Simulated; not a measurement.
Surface energy of the (20-23) surface of hcp Mg in its 1x1 cell, outermost plane spacing 0.18 Å in the ideal cut, worked from total energies, which count from the potentials' own zero.

All values below come from PBE (plane waves to 420 eV, PAW).

Slab: 20 atoms, 9.9 Å thick at the start (thin: gaps and levels are the slab's own); k 12x3x1, smearing 0.1 eV, dipole-corrected; all atoms relaxed; held to the part of the start's symmetry that mesh and held atoms allow; no spin, no spin-orbit, no U.

```csv
quantity,value
"slab, Mg20",-38472.3272 eV
"bulk cell, Mg2, on the slab's in-plane mesh",-3847.6043 eV
area of one face,42.484 Å²
```

Q: What surface energy follows, as the mean over the slab's two faces?

A: the slab holds N = 10 bulk cells, so E(slab) − N·E(bulk) = 3.716 eV. Divided by 2A = 84.97 Å² this is 43.7 meV/Å², and with 1 eV/Å² = 16.02 J/m², γ = 0.70 J/m².
